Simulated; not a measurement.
Al2O3 (C2/m, No. 12, 10 atoms in the cell; start mp-7048; a measured phase of this formula has another space group) was calculated with r²SCAN+rVV10 (plane waves, PAW).

Run with plane-wave cutoff 500 eV, 14×14×8 k mesh (along the axes of the cell as run), Fermi–Dirac smearing 0.05 eV, scalar-relativistic PAW data made under PBE.

Cell (relaxed at this level):

```yaml
crystal:
  lattice:
    - [5.88781, -1.45250, 0.00045]
    - [5.88781, 1.45250, 0.00045]
    - [-1.36203, 0.00000, 5.44448]
  atoms:
    - { symbol: Al, position: [0.90939, 0.90939, 0.20414] }
    - { symbol: Al, position: [0.09061, 0.09061, 0.79586] }
    - { symbol: Al, position: [0.65816, 0.65816, 0.31709] }
    - { symbol: Al, position: [0.34184, 0.34184, 0.68291] }
    - { symbol: O, position: [0.83863, 0.83863, 0.89113] }
    - { symbol: O, position: [0.16137, 0.16137, 0.10887] }
    - { symbol: O, position: [0.50477, 0.50477, 0.74312] }
    - { symbol: O, position: [0.49523, 0.49523, 0.25688] }
    - { symbol: O, position: [0.17329, 0.17329, 0.56640] }
    - { symbol: O, position: [0.82671, 0.82671, 0.43360] }
```

Question: What does this level give for the band gap?

Answer: 
* **band gap**: 5.55 eV (on the SCF k mesh)

Note: the relaxation could not lower the start's symmetry, so the cell can be a saddle point above a distorted one.

The computed numbers hold no vibrational or temperature effects.

It cost roughly 11 core-minutes of CPU time.

A start named mp-… is a Materials Project structure, which need not be a measured phase.
